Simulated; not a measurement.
Reference: TiPbO₃ (P4mm), PBEsol, rigid bands (plane waves, PAW, scalar-relativistic); axes and stresses refer to this cell.

```
PbTiO3
1.0
    3.85876     0.00000     0.00000
    0.00000     3.85876     0.00000
    0.00000     0.00000     4.26835
Ti Pb O
1 1 3
Direct
  0.50000   0.50000   0.58314
  0.00000   0.00000   0.12345
  0.00000   0.50000   0.49398
  0.50000   0.00000   0.49398
  0.50000   0.50000   0.99565
```

- Seebeck coefficient, p-type 1e19 cm⁻³: 282 μV/K
- hole mass along z: 1.02 mₑ
- band gap: 1.70 eV

**Question.** Change: functional PBE, cell relaxed with it. What happens to Seebeck coefficient, p-type 1e19 cm⁻³, hole mass along z, band gap?

**Answer.** Seebeck coefficient, p-type 1e19 cm⁻³ rises to 301 μV/K; hole mass along z moves little, to 1.04 mₑ; band gap rises to 1.97 eV. PBE is known to overstretch this ferroelectric along z: its relaxed cell has a = 3.84 Å and c = 4.78 Å, so these changes include the effect of a much more tetragonal cell, not of the functional alone.

**Question.** Change: functional r2SCAN on the same cell. What happens to Seebeck coefficient, p-type 1e19 cm⁻³, hole mass along z, band gap?

**Answer.** Seebeck coefficient, p-type 1e19 cm⁻³ moves little, to 287 μV/K; hole mass along z moves little, to 1.04 mₑ; band gap rises to 2.05 eV.

Masses are for dilute carriers at 300 K, harmonic means over directions unless an axis is named. Seebeck coefficients are for the stated density at 300 K, with one relaxation time for all states and whether or not that doping can be reached. Spin-orbit coupling is left out unless a row names it; without it the gap and masses of crystals with these elements can be far off.
